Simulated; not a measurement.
# How the formation enthalpy of CsCl-type RbBr (model structure) moves with the method

No measured value is used here.

```csv
level (code),value (eV/atom)
LDA,-1.764
PBE,-1.715
PBEsol,-1.716
r²SCAN,-1.966
```

LDA, PBE, PBEsol, r²SCAN: an element's reference phase differs from the standard state of thermochemical tables. Each level is taken at its own relaxed cell. The program's density-functional and Hartree–Fock values are scalar-relativistic unless marked +SOC, with PAW data made under PBE.

A model structure was made by putting elements into a prototype or built by hand; it is no filed structure, need not be a known phase, and can be a saddle point held by its symmetry.

The program is a quantum-chemistry and plane-wave code.
